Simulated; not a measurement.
Start from TiC in the rock salt structure (space group Fm-3m, No. 225; a = 4.3327 Å).

The other end (x = 1) is TiSn in the rock salt structure (space group Fm-3m, No. 225; a hypothetical phase, not in the database extracts checked): 21.97 Å³/atom, gap zero; this end may not be an ambient phase.

Method: PBE, no spin-orbit coupling, earlier PAW set.

Base values:

- Shortest interatomic distance = 216.6 pm

Perturbation: Sn replaces 25.0 % of the C, ordered in a cell of 8 atoms (starting symmetry Pm-3m) and relaxed with this symmetry kept. The symmetry fixes all atomic positions, so only the cell length could change, and Ti–Sn and Ti–C distances stay equal.

Starting cell:

```
Ti4SnC3
1.0
   -4.71669     0.00000     0.00000
    0.00000    -4.71669     0.00000
    0.00000     0.00000     4.71669
Sn C Ti
1 3 4
Direct
  0.00000   0.00000   0.00000
  0.50000   0.00000   0.50000
  0.00000   0.50000   0.50000
  0.50000   0.50000   0.00000
  0.50000   0.50000   0.50000
  0.00000   0.50000   0.00000
  0.50000   0.00000   0.00000
  0.00000   0.00000   0.50000
```

Q: What happens to the shortest interatomic distance, deviation of the volume from the linear and mixing energy?

A: The shortest interatomic distance goes up by 20.7 pm to 237.3 pm; the deviation of the volume from the linear (Vegard-type) interpolation is +1.9 %; the mixing energy is +0.89 eV/atom (to 0.01 eV only: unlike meshes or grids) (against an end that may be hypothetical).

These are small ordered cells, not random alloys; other orderings at the same x differ. Whether these cells are dynamically stable was not tested. All final runs are without spin polarisation.
